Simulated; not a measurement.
# Band gap of TeO₂ (P2₁2₁2₁, No. 19) at several levels of theory

No measured gap is given here.

```csv
level (code),value (eV),cell (Å³/atom)
PBEsol,2.91,15.14
HSE06+SOC,4.02 (indirect),15.14
G0W0@PBEsol+SOC,4.37 ± 0.05,15.13
```

Computed values are for a static lattice. Levels without +SOC have no spin–orbit coupling; where heavier elements are present it shifts gaps, mostly down, and can invert bands.  A ± on a computed value is a rough bar: the spread of its extrapolation, a floor set from checks against published values, or a statistical error. G0W0@PBEsol+SOC: spin–orbit coupling enters as the shift of the gap found with a semilocal functional. Values are at the level's own equilibrium cell; HSE06+SOC at the PBEsol cell; G0W0@PBEsol+SOC at the measured cell. Cutoffs and k meshes differ between the levels. The program's density-functional and Hartree–Fock values are scalar-relativistic unless marked +SOC, with PAW data made under PBE.

The program is an electronic-structure code.
